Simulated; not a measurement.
Take NaF in the rock salt structure (space group Fm-3m, No. 225; a = 4.7016 Å) as the base.

(Cell as relaxed with PBE.)

Levels (PAW): PBE (420 eV, no spin-orbit coupling); r2SCAN (500 eV, without spin-orbit coupling).

Each level relaxes its own structure.

```csv
quantity,PBE,r2SCAN
volume per atom,12.99 Å³,12.12 Å³
lattice parameter a,4.702 Å,4.595 Å
band gap,6.09 eV,7.28 eV
gap character,direct at Γ,direct at Γ
electron mass,0.56 mₑ,0.57 mₑ
```

PBE's volume per atom lies 0.87 Å³ above r2SCAN's (7.2 %); PBE's lattice parameter a lies 0.107 Å above r2SCAN's (2.3 %); PBE's band gap lies 1.19 eV below r2SCAN's; the two agree on the gap character. Neither level is exact; r2SCAN is the comparison here, not a measurement.

Effective masses come from finite differences of ±0.01 Å⁻¹. No phonon test of stability was made.
